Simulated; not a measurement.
Output of an unnamed-code run (abridged):

```
WARN the atoms were moved onto the symmetric positions of the space group found under crystal.symmetry.tolerance 1.0e-5 (fractional …
WARN dft: RAYON_NUM_THREADS=1 ignored (pool sized by the plan → 1); use --threads N
Pseudopotentials: kind: paw
Pseudopotential: Os, paw, valence charge 16
Crystal: 4 atoms, lattice volume = 57.535 Å³
Basis set: ecut = 420.4159175005146 eV, 1151 PW (Γ), exchange–correlation on 40×40×120 points (8 copies of the dense FFT grid, shifted against one another)
Bands: 39, of which v1, the nominal top of the filled ones, is band 32 counted from 1 (31 counted from 0)
Symmetry: 24 space group operations
Space group: P63/mmc (ITA 194), of the structure as read, at distance tolerance 3.9e-5 Å
k-points: 24 of 243
Initial density: superposition of atomic densities (chi_scale 0.1, normalization cell)
Initial wavefunctions: pseudopotential atomic-orbital guess
Eigensolver: davidson
Functional: x = pbe(κ = 0.804, μ = 0.2195149727645171), c = pbe(β = 0.06672455060314922)
SCF iter   1: F=—  HF=-45543.881333 eV  |F-HF|=—  |Δ(HF+E_count)|=         —  Δρ=5.86e-2  dr2=1.74e0  ethr=3.10e-3  ⟨swp⟩=5.7  Hψ=3236  notcnv=0
all-band conjugate gradients solve this SCF's bands
preconditioner: auto → Kerker (q_TF=auto, 2.777 Å⁻¹)
SCF iter   2: F=—  HF=-45543.423433 eV  |F-HF|=—  |Δ(HF+E_count)|=   4.58e-1  Δρ=3.24e-2  dr2=4.97e-1  ethr=2.72e-3  ⟨swp⟩=2.5  Hψ=1421  notcnv=0  defer=30
SCF iter   3: F=—  HF=-45543.275224 eV  |F-HF|=—  |Δ(HF+E_count)|=   1.48e-1  Δρ=3.80e-3  dr2=3.02e-3  ethr=7.77e-4  ⟨swp⟩=2.0  Hψ=1420  notcnv=0  defer=30
SCF iter   4: F=—  HF=-45543.275576 eV  |F-HF|=—  |Δ(HF+E_count)|=   3.51e-4  Δρ=4.96e-4  dr2=1.11e-4  ethr=4.71e-6  ⟨swp⟩=2.1  Hψ=1357  notcnv=0  defer=30
SCF iter   5: F=—  HF=-45543.275569 eV  |F-HF|=—  |Δ(HF+E_count)|=   6.54e-6  Δρ=1.09e-4  dr2=3.62e-6  ethr=1.74e-7  ⟨swp⟩=2.0  Hψ=1574  notcnv=0  defer=30
SCF iter   6: F=—  HF=-45543.275545 eV  |F-HF|=—  |Δ(HF+E_count)|=   2.37e-5  Δρ=1.40e-5  dr2=7.47e-8  ethr=1.56e-10  ⟨swp⟩=6.4  Hψ=4118  notcnv=0
SCF iter   7: F=-45543.275545 eV  HF=-45543.275545 eV  |F-HF|=8.22e-10  |Δ(HF+E_count)|=   5.98e-9  Δρ=1.71e-6  dr2=1.82e-9  ethr=1.17e-10  ⟨swp⟩=2.0  Hψ=3004  notcnv=0
SCF 1 converged in 7 iterations: F = -45543.275545 eV  dr2 = 1.82e-9
SCF converged after 7 iterations
Free energy (F): -45543.275545 eV
Harris-Foulkes:  -45543.275545 eV  (|F-HF|=8.22e-10)
Internal energy: -45543.255337 eV  (E = F + TS)
E sigma→0 (E₀):  -45543.265441 eV
Entropy (-TS):   -0.020208 eV (-5.052 meV/atom)
Fermi energy:    25.175576 eV
--- Per-component energies (eV) ---
  E_band       = -308.518065
  E_kinetic    = 1964.318483
  E_local      = -3751.830150  (includes V_loc(G=0)·N_el)
  E_nonlocal   = 783.979092
  E_hartree    = 1338.417723
  E_xc         = -934.474329
  E_vxc        = -983.619799  (∫ρ·V_xc dr)
  E_paw        = -36188.156833  (= ΣΔE_a)
  E_vpaw       = -998.203087  (= ΣTr[D̂ρ^β])
  E_aug_tail   = 0.001759  (compensation charges beyond the density's cutoff)
  E_ewald      = -8755.511082
  E_smearing   = -0.020208  (= −TS)
  E_closure    = 0.000000  (closes the sum)
  Σ components = -45543.275545   (vs F -45543.275545, Δ=0.00e0)
--- Forces (eV/Å), atoms counted from 1 ---
  atom   1  Os    -0.00000000     0.00000000     0.00000000
   [... zero for the other atoms too ...]
  max |Σ_I F_I| component: 1.85e-17 eV/Å
--- Stress (GPa, compression-positive) ---
       -1.217352       0.000000       0.000000
        0.000000      -1.217352       0.000000
        0.000000       0.000000      -2.017350
  P = ⅓ Tr σ = -1.4840 GPa (-14.840 kbar)
  The stress holds the Pulay correction. Without it, at fixed plane waves, as pw.x and ABINIT print it: P = -1.5986 GPa
--- Band table (eV; the first three rows and the last of 24) ---
  k-point 0: bands = ["-61.4516", "-61.4079", "-61.4006", "-61.3566", "-21.3223", "-20.8422", "-20.8086", "-20.4815", "-20.4815", "-20.4119", "-20.4119", "-20.4038", "-20.4038", "-20.3334", "-20.3334", "-20.3004", "14.4382", "16.7546", "16.7659", [...]
  k-point 1: bands = ["-61.4453", "-61.4282", "-61.3803", "-61.3630", "-21.2573", "-21.0775", "-20.5663", "-20.4717", "-20.4717", "-20.4449", "-20.4449", "-20.3724", "-20.3706", "-20.3706", "-20.3434", "-20.3434", "14.7626", "15.6485", "17.4643", [...]
  k-point 2: bands = ["-61.4426", "-61.4014", "-61.3942", "-61.3527", "-21.2846", "-20.8583", "-20.8262", "-20.5648", "-20.5091", "-20.4734", "-20.4600", "-20.4324", "-20.4244", "-20.4195", "-20.3466", "-20.3167", "14.9274", "17.1999", "17.2120", [...]
  k-point 23: bands = ["-61.3458", "-61.3458", "-61.3385", "-61.3385", "-21.0932", "-21.0778", "-21.0778", "-20.9979", "-20.9403", "-20.9403", "-20.8413", "-20.8413", "-20.6435", "-20.5529", "-20.5529", "-20.5434", "19.2205", "19.2205", "19.6476", [...]
```

The structure:

```
CELL_PARAMETERS angstrom
      2.74343     0.00000     0.00000
     -1.37171     2.37588     0.00000
      0.00000     0.00000     8.82699
ATOMIC_POSITIONS crystal
  Os 0.00000 0.00000 0.00000
  Os 0.00000 0.00000 0.50000
  Os 0.33333 0.66667 0.25000
  Os 0.66667 0.33333 0.75000
```

**Question.** Reconstruct the input of this run.

**Answer.** Other spellings and defaults could give the same log, and not every line can be read from it. The input that was run (DFT, PBE, plane waves, PAW files):

Unnamed-code input:
```yaml
# Os
crystal:
  lattice:
    - [2.743426, 0.000000, 0.000000]
    - [-1.371713, 2.375876, 0.000000]
    - [0.000000, 0.000000, 8.826990]
  atoms:
    - { symbol: Os, position: [0.000000, 0.000000, 0.000000] }
    - { symbol: Os, position: [0.000000, 0.000000, 0.500000] }
    - { symbol: Os, position: [0.333333, 0.666667, 0.250000] }
    - { symbol: Os, position: [0.666667, 0.333333, 0.750000] }
basis:
  ecutwfc: 30.9 Ry
kpoints:
  mp_grid: { grid: [9, 9, 3] }
hamiltonian:
  xc: pbe
  pseudopotentials: { paw: { folder: ./paw }, kind: paw }
scf:
  occupations: { method: gaussian, width: 0.0073 Ry }
output:
  forces: true
  eigenvalues: true
  stress: true
```

The starting cell was generated: these elements placed on a structure prototype, without a prior relaxation; it need not be a known phase or ordering of this composition. Its lattice was rescaled by a random factor within 2.5 % of one. Spin-orbit coupling is off. Spin polarisation is off. The unnamed code's pressure includes its estimate of the finite-basis (Pulay) stress.

The unnamed code is a first-principles code.
